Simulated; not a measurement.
## A computed series for CoGe2: pressure series

The parent structure is CoGe2 (space group Cmce, No. 64; a = 10.757 Å, b = 5.592 Å, c = 5.590 Å; non-magnetic; a cell from a computed database, its experimental status unchecked).

Cell and atoms are relaxed at each pressure.

All numbers come from PBEsol (plane waves to 420 eV, PAW, spin-orbit coupling left out).

Notes on the quantities. enthalpy: H = E + PV relative to the base's energy.

| variant | enthalpy | volume per atom |
|---|---|---|
| base | – | 14.01 Å³ |
| pressure −2 GPa | -0.18 eV/atom | 14.21 Å³ |
| pressure −1 GPa | -0.09 eV/atom | ___ |
| pressure 0.3 GPa | +0.03 eV/atom | 13.98 Å³ |
| pressure 0.7 GPa | +0.06 eV/atom | ___ |
| pressure 1.5 GPa | +0.13 eV/atom | 13.87 Å³ |
| pressure 3 GPa | +0.26 eV/atom | 13.74 Å³ |
| pressure 5 GPa | +0.43 eV/atom | 13.57 Å³ |
| pressure 7.5 GPa | +0.64 eV/atom | 13.38 Å³ |
| pressure 10 GPa | +0.85 eV/atom | 13.20 Å³ |

Question: Some entries are withheld; estimate them.

Answer: 
- pressure −1 GPa, volume per atom: 14.11 Å³
- pressure 0.7 GPa, volume per atom: 13.94 Å³

Load acts through the strain it causes; cell and atoms are relaxed under it. Whether these cells are dynamically stable was not tested. No other phases were tried under pressure. Seeded moments were not kept for the base. All final runs are without spin polarisation.

The program is a code for electronic structure.
